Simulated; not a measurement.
# rock-salt SrO: the defect Sb on the Sr site (Sb_Sr)

All values below come from PBE, PAW (plane waves to 420 eV). A supercell of 64 sites (2×2×2 repeats of a cell of 8 atoms) was used; the energies come from a 2×2×2 shifted sampling of its zone. Site at the start: the Sr site. Finite-size correction: monopole term and site-potential alignment. Dielectric constants: PBE linear response of the host. Host gap at this level: 3.33 eV. A cell of this size leaves errors of a few tenths of an eV. Levels are measured in PBE's own, too narrow, gap. Spin–orbit coupling is left out, which matters for these heavy elements. Each state is the lowest found from its start. The −1 state, with two electrons in the Sb 5p shell, was run only without spin polarisation; a triplet wasn't tried and could lie lower, which would shift the levels that involve −1.

Formation energies E_f are given with the Fermi level at the valence-band maximum. Chemical conditions: O-rich (Δμ(Sr) = -5.44 eV, Δμ(Sb) = -3.92 eV, bounded by SbO2 (C2/c); only phases computed here count, gases as isolated molecules at 0 K). Reference phases: Sb: rhombohedral Sb, Sr: fcc Sr.

Charges with a result: +1, 0, −1. Others weren't obtained, and one of them could lie lower, also by skipping a charge.

| charge | moment (μB) | point group | largest move off a lattice site (Å) | image correction with alignment (eV) | E_f, O-rich (eV) |
|---|---|---|---|---|---|
| +1 | not spin-polarised | C3v | 0.35 | 0.15 | 0.53 |
| 0 | 1.0 | Cs | 0.36 | 0.00 | 3.74 |
| −1 | not spin-polarised | C3v | 0.79 | 0.04 | 6.40 |

Point groups are those of the whole cell at tolerances of 0.03 and 0.1 Å ("near" where only the looser one holds); none is given for unsettled states.

Transition levels above the valence-band maximum: ε(+1/0) = 3.21 eV; ε(0/−1) = 2.66 eV. On the lower envelope of the bound states, inside the gap: (+1/−1) at 2.93 eV; the others aren't thermodynamic.

Flagged in the runs: a strain field that reaches the edge of the cell.

All states together cost about 2.2 core-hours (a rough figure).
